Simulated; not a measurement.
Start from CaS in the rock salt structure (space group Fm-3m, No. 225; a = 5.633 Å). Axes: x, y, z lie along the cube axes.

Computed with PBEsol, no spin-orbit coupling.

Modification: the cell is stretched by 2.50 % along z with no lateral relaxation, atoms relaxed at fixed cell.

Task: Predict the stress tensor and what it implies for the stiffness.

Result: Stress of the strained cell less that of the base (GPa, compression positive):
```
  -0.56    0.00    0.00
   0.00   -0.56    0.00
   0.00    0.00   -2.96
```

Then −Δσ_ii/ε with ε = 0.0250 gives secant stiffness values (nonlinear terms included at this strain): C33 ≈ 118 GPa, C13 ≈ 22 GPa and C23 ≈ 22 GPa.

As a check, the harmonic strain energy −½ V₀ Δσ:ε is 5.2 meV/atom; the computed energy rise is 5.5 meV/atom.

Stability against distortions was not tested.
